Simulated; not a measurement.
Antifluorite Na₂O was calculated with PBE (PAW).

Input file:

Input:
```yaml
crystal:
  lattice:
    - [0.0, 2.7575950352, 2.7575950352]
    - [2.7575950352, 0.0, 2.7575950352]
    - [2.7575950352, 2.7575950352, 0.0]
  atoms:
    - { symbol: Na, position: [0.25, 0.25, 0.25] }
    - { symbol: Na, position: [0.75, 0.75, 0.75] }
    - { symbol: O, position: [0.0, 0.0, 0.0] }
basis:
  ecutwfc: 520
  ecutrho_ratio: 4
  xc_grid: 2
kpoints:
  mp_grid: { grid: [10, 10, 10] }
hamiltonian:
  xc: pbe
  dispersion: none
  pseudopotentials: { kind: paw }
scf:
  occupations: { method: fermi_dirac, width: 0.01 }
  convergence: { dr2_threshold: 0.0000000003 }
output:
  forces: true
  stress: true
  eigenvalues: true
```

Q: How many irreducible k-points, plane waves at Γ does the program set up, and what pressure does the run end with?

A: 47 irreducible k-points, 1139 plane waves at Γ; P = 2.02 GPa, so the cell is compressed and would expand at this level.

Excerpt of the program's output:

```
Crystal: 3 atoms, lattice volume = 41.939 Å³
Basis set: ecut = 520 eV, 1139 PW (Γ), exchange–correlation on 60×60×60 points (8 copies of the dense FFT grid, shifted against one another)
Bands: 16, of which v1, the nominal top of the filled ones, is band 12 counted from 1 (11 counted from 0)
Symmetry: 48 space group operations
Space group: Fm-3m (ITA 225), of the structure as read, at distance tolerance 3.5e-5 Å
k-points: 47 of 1000
Functional: x = pbe(κ = 0.804, μ = 0.2195149727645171), c = pbe(β = 0.06672455060314922)
SCF iter   1: F=—  HF=-3541.394417 eV  |F-HF|=—  |Δ(HF+E_count)|=         —  Δρ=1.28e-3  dr2=5.18e-4
SCF iter   2: F=—  HF=-3541.393972 eV  |F-HF|=—  |Δ(HF+E_count)|=   4.45e-4  Δρ=9.06e-4  dr2=1.62e-4
  ...
SCF iter   7: F=—  HF=-3541.393921 eV  |F-HF|=—  |Δ(HF+E_count)|=   3.10e-6  Δρ=1.14e-6  dr2=1.59e-10
SCF iter   8: F=-3541.393921 eV  HF=-3541.393921 eV  |F-HF|=6.73e-11  |Δ(HF+E_count)|=  3.98e-10  Δρ=4.58e-7  dr2=6.86e-11
SCF 1 converged in 8 iterations: F = -3541.393921 eV  dr2 = 6.86e-11
SCF converged after 8 iterations
Free energy (F): -3541.393921 eV
Internal energy: -3541.393921 eV  (E = F + TS)
E sigma→0 (E₀):  -3541.393921 eV
Fermi energy:    4.636965 eV
--- Forces (eV/Å), atoms counted from 1 ---
  atom   1  Na     0.00000000    -0.00000000     0.00000000
  atom   2  Na     0.00000000     0.00000000     0.00000000
  atom   3  O     -0.00000000     0.00000000     0.00000000
--- Stress (GPa, compression-positive) ---
        2.023908       0.000000       0.000000
        0.000000       2.023908       0.000000
       -0.000000      -0.000000       2.023908
  P = ⅓ Tr σ = 2.0239 GPa (20.239 kbar)
```

The cell is one volume of an energy–volume scan, off the minimum.

The program is an electronic-structure code.
